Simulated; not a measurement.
Base system: RhSi (space group Pnma, No. 62; a = 5.583 Å, b = 3.106 Å, c = 6.420 Å; a cell from a computed database, its experimental status unchecked).

Method: Kohn–Sham DFT with the PBE functional, run with PAW and 420 eV plane waves, no SOC.

For the base:

- Pressure = 0.0 GPa

Modification: every lattice vector is shortened by 3.00 %, atoms relaxed at fixed cell.

**Question.** What does the calculation give for the energy relative to the base after the change?

**Answer.** The energy increases by 80 meV/atom.

**Question.** Predict the new pressure.

**Answer.** The pressure (mean of the normal stresses, compression positive) goes from zero to 23.0 GPa.

The cells carry an imposed strain or load. Whether these cells are dynamically stable was not tested. The final runs are not spin-polarised.
